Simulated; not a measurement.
Computed paths: interstitial Li in LiTaO3 (R3c), charge state +1

Consider interstitial Li in LiTaO3 (R3c), charge state +1. Calculation: PBE, PAW (plane waves to 420 eV).

Settings: 120 host sites, the relaxed PBE lattice, the Γ point alone, smearing 0.01 eV, spin-restricted, no image-charge correction. Static, classical nuclei. Spin-orbit coupling is left out. The charge state is imposed; whether it is stable for some Fermi level was not computed. Sites that were not tried may lie lower.

Barriers: single points on a 2×2×2 k-point mesh shifted by half a step along c at the bands' geometries.

| Route | Start site over the lowest site run (eV) | Hop (Å) | Forward barrier (eV) | Backward barrier (eV) | Neighbours at the start | Neighbours at the saddle | Saddle order | Forward, on the band's own sampling (eV) |
|---|---|---|---|---|---|---|---|---|
| several atoms move together, Li the farthest | 0.00 | 3.79 | 1.06 | 1.06 | Li at 2.08; 3 O at 2.08, 3 O at 2.11; Ta at 2.51 Å | Li at 2.02; O at 1.76, O at 1.83, O at 1.86, O at 1.96 Å | not checked | 1.04 |
| several atoms move together, Li the farthest | 0.00 | 3.10 | 1.06 | 1.06 | 2 O at 2.06, O at 2.09, 2 O at 2.32, O at 2.36 Å | Li at 2.01; O at 1.76, O at 1.84, O at 1.85, O at 1.96 Å | not checked | 1.04 |

Both routes start from the same kind of site. The neighbours are those of the Li that moves farthest, which in the second route is a host Li that starts on its ordinary lattice site; another Li takes its place there. Paths come from CI-NEB runs.
